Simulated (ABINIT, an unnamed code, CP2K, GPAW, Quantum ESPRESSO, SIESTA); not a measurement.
**a (100) slab of CdS (cut from a parent of space group no. 186; 8 atoms in the cell) computed with different codes at matched settings**

Self-consistent single point.

```
CELL_PARAMETERS angstrom
      4.16884     0.00000     0.00000
      0.00000     6.77962     0.00000
      0.00000     0.00000    18.81380
ATOMIC_POSITIONS crystal
  Cd 0.82203 0.49123 0.43575
  Cd 0.32820 0.01404 0.37295
  Cd 0.31621 0.50352 0.63079
  Cd 0.82389 0.00230 0.56644
  S  0.81505 0.87140 0.43393
  S  0.31256 0.36929 0.37205
  S  0.31181 0.87431 0.62335
  S  0.84168 0.38191 0.56476
```

Shared settings, as the unnamed code writes them: kpoints.mp_grid.grid = 3 2 1; scf.occupations.method = fermi_dirac; scf.occupations.width = 0.1 eV. Potentials and cutoffs stand in the table.

```tsv
code	model	largest force (eV/Å)	gap on the mesh (eV)	cutoff
GPAW	LDA (Perdew-Wang 92), GPAW PAW datasets LDA (gpaw-data 1.0.1)	1.618	0.817	600 eV
unnamed code	LDA (PW92), PAW files made with PBE	1.603	0.834	default
SIESTA	LDA PW92, numerical atomic orbitals DZP, PseudoDojo LDA standard norm-conserving potentials (rewritten from UPF to PSML)	1.750	1.019	grid 350 Ry
ABINIT	LDA (PW92), PAW (JTH v2.0 LDA PAW)	1.605	0.814	42 Ry
Quantum ESPRESSO	LDA (PZ), GBRV 1.5 ultrasoft (LDA) pseudopotentials	1.578	0.816	40 Ry
CP2K	LDA (Pade form), GPW, DZVP-MOLOPT-SR-GTH basis, GTH-PADE potentials (GTH_POTENTIALS)	1.493	0.854	grid 500 Ry
```

Size of the force on each atom (eV/Å): Sizes of forces hide their directions.

```json
[
 {"code": "GPAW", "Cd1": "0.426", "Cd2": "1.317", "Cd3": "1.618", "Cd4": "0.384", "S5": "0.550", "S6": "0.377", "S7": "0.517", "S8": "1.084"},
 {"code": "unnamed code", "Cd1": "0.430", "Cd2": "1.297", "Cd3": "1.603", "Cd4": "0.388", "S5": "0.548", "S6": "0.384", "S7": "0.522", "S8": "1.081"},
 {"code": "SIESTA", "Cd1": "0.473", "Cd2": "1.427", "Cd3": "1.750", "Cd4": "0.452", "S5": "0.578", "S6": "0.441", "S7": "0.550", "S8": "1.169"},
 {"code": "ABINIT", "Cd1": "0.430", "Cd2": "1.301", "Cd3": "1.605", "Cd4": "0.387", "S5": "0.544", "S6": "0.384", "S7": "0.525", "S8": "1.089"},
 {"code": "Quantum ESPRESSO", "Cd1": "0.432", "Cd2": "1.279", "Cd3": "1.578", "Cd4": "0.395", "S5": "0.549", "S6": "0.405", "S7": "0.538", "S8": "1.090"},
 {"code": "CP2K", "Cd1": "0.466", "Cd2": "1.205", "Cd3": "1.493", "Cd4": "0.418", "S5": "0.565", "S6": "0.481", "S7": "0.591", "S8": "1.142"}
]
```

Gaps are read on the mesh.

On the unnamed code's run: spin polarisation is off, though cut faces can carry moments; a gap of a slab can lie between surface states.

The spread over the programs that give each value: largest force within 0.257 eV/Å; gap on the mesh within 0.205 eV.

SIESTA and CP2K use small atom-centred bases, whose incompleteness enters pressures, forces and empty levels differently from a plane-wave cutoff. The same LDA comes in different parametrisations, which differ slightly. In the gap, SIESTA (by 0.203) lies more than 0.12 eV from the median of the plane-wave programs. In the force vectors, SIESTA (by 0.148) and CP2K (by 0.170) lie more than 0.08 eV/Å from the median of the plane-wave programs.

The shared mesh is coarse (it stands for a supercell whose shortest vector is 13 Å), so the values are not converged in it.

The starting cell comes from a database of computed structures (which also holds hypothetical and non-ambient phases and stackings), without a prior relaxation at this level. The slab is cut from that crystal, and its faces are unrelaxed. Its atoms were displaced at random.

Keys are those of the unnamed code.
